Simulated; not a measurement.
The reference is HgS in the zinc blende structure (space group F-43m, No. 216).

```yaml
crystal:
  lattice:
    - [0.00000, 2.93799, 2.93799]
    - [2.93799, 0.00000, 2.93799]
    - [2.93799, 2.93799, 0.00000]
  atoms:
    - { symbol: Hg, position: [0.00000, 0.00000, 0.00000] }
    - { symbol: S, position: [0.75000, 0.75000, 0.75000] }
```

Cartesian axes are those of the cell as printed.

All numbers come from PBEsol, spin-orbit coupling left out, earlier PAW set.

Base values:

```
Quantity   Result
--------  -------
Pressure  0.0 GPa
```

Now apply this change: uniaxial strain ε_xx = −3.63 %, all other strain components held at zero; the atoms relax in the strained cell.

Q: What does the calculation give for the energy relative to the base and the pressure after the change?

A: The energy increases by 7.7 meV/atom; the pressure (mean of the normal stresses, compression positive) goes from zero to 2.4 GPa.

Spin-orbit coupling, missing from the scalar runs, can matter with Hg. Whether these cells are dynamically stable was not tested. The final runs are not spin-polarised. At this level the base has no gap: its filled and empty bands touch at Γ, and the strain splits them there. The splitting at Γ is 0.11 eV, but it doesn't make the strained cell a semiconductor: slightly off Γ, towards X, the filled and empty bands cross, so without spin-orbit coupling it stays a semimetal.
